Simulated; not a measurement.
Time series of an NVE run of Ta (bcc), cell Ta54, with the crystal as the starting point, held near 2 GPa [in the run: it stayed crystalline; density 16.48 g/cm³]. Level of theory: PBE (plane waves, PAW). Free energies are counted from the first row's. On the run's last frame a denser k-mesh moved the forces by 0.065 eV/Å rms, the static pressure by -0.16 GPa and the free energy by 12 meV/atom, which is about how far such values are converged.

| t (fs) | F − F0 (eV) | E_kin (eV) | P (GPa) |
|---|---|---|---|
| 0.0 | 0.000 | 2.090 | 1.86 |
| 84.0 | 0.088 | 2.002 | 1.93 |
| 168.0 | -0.127 | 2.217 | 1.84 |
| 252.0 | 0.116 | 1.974 | 1.91 |
| 336.0 | 0.127 | 1.964 | 1.91 |
| 420.0 | 0.180 | 1.911 | 1.95 |
| 504.0 | 0.025 | 2.065 | 1.89 |
| 588.0 | -0.140 | 2.230 | 1.85 |
| 672.0 | 0.142 | 1.948 | 1.87 |
| 756.0 | 0.084 | 2.006 | 1.94 |
| 840.0 | 0.234 | 1.857 | 1.97 |
| 924.0 | 0.067 | 2.023 | 1.90 |
| 1008.0 | -0.077 | 2.166 | 1.82 |
| 1092.0 | 0.122 | 1.969 | 1.91 |
| 1176.0 | 0.166 | 1.925 | 1.93 |
| 1260.0 | 0.260 | 1.831 | 1.92 |
| 1344.0 | 0.174 | 1.917 | 1.93 |
| 1428.0 | -0.079 | 2.168 | 1.85 |
| 1512.0 | 0.042 | 2.048 | 1.87 |
| 1596.0 | 0.096 | 1.994 | 1.90 |
| 1680.0 | 0.229 | 1.861 | 1.96 |
| 1764.0 | 0.024 | 2.066 | 1.86 |
| 1848.0 | 0.078 | 2.012 | 1.89 |
| 1932.0 | 0.060 | 2.029 | 1.93 |
| 2016.0 | 0.089 | 2.001 | 1.88 |
| 2100.0 | 0.066 | 2.024 | 1.88 |
| 2184.0 | 0.349 | 1.741 | 2.03 |
| 2268.0 | -0.272 | 2.361 | 1.81 |
| 2352.0 | 0.119 | 1.971 | 1.90 |
| 2436.0 | 0.142 | 1.948 | 1.94 |
| 2520.0 | 0.284 | 1.806 | 2.00 |
| 2604.0 | -0.053 | 2.142 | 1.85 |
| 2688.0 | 0.026 | 2.063 | 1.89 |
| 2772.0 | 0.110 | 1.980 | 1.95 |
| 2856.0 | 0.096 | 1.994 | 1.90 |
| 2940.0 | -0.081 | 2.170 | 1.84 |
| 3024.0 | 0.287 | 1.803 | 2.00 |
| 3108.0 | -0.084 | 2.173 | 1.88 |
| 3192.0 | 0.112 | 1.977 | 1.87 |
| 3276.0 | -0.061 | 2.151 | 1.89 |
| 3360.0 | 0.288 | 1.802 | 1.97 |
| 3444.0 | 0.053 | 2.036 | 1.89 |
| 3528.0 | 0.079 | 2.011 | 1.90 |
| 3612.0 | 0.100 | 1.990 | 1.94 |
| 3696.0 | 0.058 | 2.031 | 1.88 |
| 3780.0 | 0.117 | 1.972 | 1.94 |
| 3864.0 | 0.191 | 1.899 | 1.95 |
| 3948.0 | -0.049 | 2.139 | 1.85 |
| 4032.0 | 0.148 | 1.942 | 1.93 |
| 4116.0 | 0.141 | 1.948 | 1.97 |
| 4200.0 | 0.022 | 2.067 | 1.90 |
| 4284.0 | 0.012 | 2.077 | 1.84 |
| 4368.0 | 0.156 | 1.934 | 1.95 |
| 4452.0 | 0.117 | 1.972 | 1.97 |
| 4536.0 | 0.006 | 2.083 | 1.86 |
| 4620.0 | 0.147 | 1.942 | 1.94 |
| 4704.0 | 0.006 | 2.083 | 1.90 |
| 4788.0 | 0.166 | 1.923 | 1.92 |
| 4872.0 | -0.070 | 2.158 | 1.93 |
| 4956.0 | 0.223 | 1.867 | 1.96 |
| 5040.0 | 0.051 | 2.038 | 1.91 |
| 5124.0 | -0.030 | 2.118 | 1.87 |
| 5208.0 | 0.154 | 1.935 | 1.94 |
| 5292.0 | 0.049 | 2.039 | 1.91 |
| 5376.0 | 0.071 | 2.018 | 1.91 |
| 5460.0 | 0.148 | 1.941 | 1.97 |
| 5544.0 | -0.010 | 2.098 | 1.86 |
| 5628.0 | -0.108 | 2.197 | 1.82 |
| 5712.0 | 0.264 | 1.825 | 2.01 |
| 5796.0 | 0.040 | 2.049 | 1.89 |
| 5880.0 | 0.090 | 1.999 | 1.87 |
| 5964.0 | -0.001 | 2.089 | 1.90 |

Q: Estimate the mean temperature and pressure of the run and judge its energy conservation.

A: With 3N − 3 = 159 degrees of freedom, T = 2⟨E_kin⟩/((3N − 3)k_B) = 292 K over all steps; mean pressure 1.91 GPa; F + E_kin drifts by -0.01 meV/atom per ps, negligible against the kinetic energy of 37 meV/atom.
